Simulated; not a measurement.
Consider K2Sn2O3 (space group R-3m, No. 166; a = 6.022 Å, c = 14.089 Å (hexagonal axes)).

Perturbation: an isotropic linear strain of −2.50 %; the atoms relax in the strained cell.

Levels (PAW): PBEsol (420 eV, spin-orbit coupling left out); r2SCAN (500 eV, without spin-orbit coupling); HSE06 (420 eV, scalar-relativistic without spin-orbit coupling).

One geometry, relaxed with PBEsol, under each level:

| level | band gap | lowest conduction level above the VBM at special points | pressure |
|---|---|---|---|
| PBEsol | 0.73 eV | Γ 0.73 eV; S₂ 1.48 eV; S₀ 1.48 eV; H₂ 1.58 eV | 2.85 GPa |
| r2SCAN | 1.06 eV | Γ 1.06 eV; S₂ 1.80 eV; S₀ 1.80 eV; H₂ 1.91 eV | 3.07 GPa |
| HSE06 | 1.41 eV | Γ 1.41 eV; S₂ 2.13 eV; S₀ 2.13 eV | – |

Single points use the geometry relaxed with PBEsol. Their cutoffs differ, which shifts pressures a little. No phonon test of stability was made.
